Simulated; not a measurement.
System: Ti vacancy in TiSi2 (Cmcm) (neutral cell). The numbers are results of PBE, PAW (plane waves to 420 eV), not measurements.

Cell of 72 host sites held at the relaxed PBE lattice; a 2×1×2 k-point mesh shifted by half a step along a and c; Fermi-Dirac width 0.10 eV, spin-restricted; finite-size errors left in. Static, classical nuclei. Forms of the defect that were not tried may lie lower.

Barriers: single points on a 3×2×4 k-point mesh shifted by half a step at the bands' geometries (they differ from the bands' own by up to 0.08 eV, and are uncertain by about as much).

A. one Ti atom jumps into the vacancy from a nearby Ti site; the atom moves 3.54 Å along (-1.00, 0.00, 0.00) of the unit cell; the moving atom starts with neighbours 4 Si at 2.60, Si at 2.63, 2 Si at 2.67, Si at 2.68, Si at 2.80, Si at 2.83; 2 Ti at 3.32 Å and ends with 4 Si at 2.60, Si at 2.63, 2 Si at 2.67, Si at 2.68, Si at 2.80, Si at 2.83; 2 Ti at 3.32 Å; saddle order not checked, on a symmetry element.
B. one Ti atom jumps into the vacancy from a nearby Ti site; the atom moves 3.30 Å along (0.00, 0.20, 0.51) of the unit cell; the moving atom starts with neighbours 2 Si at 2.60, 2 Si at 2.61, Si at 2.66, 2 Si at 2.68, Si at 2.69, 2 Si at 2.82; Ti at 3.30 Å and ends with 2 Si at 2.60, 2 Si at 2.61, Si at 2.66, 2 Si at 2.68, Si at 2.69, 2 Si at 2.82; Ti at 3.30 Å; saddle order not checked, on a symmetry element.

A band can be held on a symmetry element, so unchecked saddle points there may be too high.

Rank these by forward barrier (lowest first), as PBE, PAW gives it.

B (4.75 eV), A (5.77 eV)
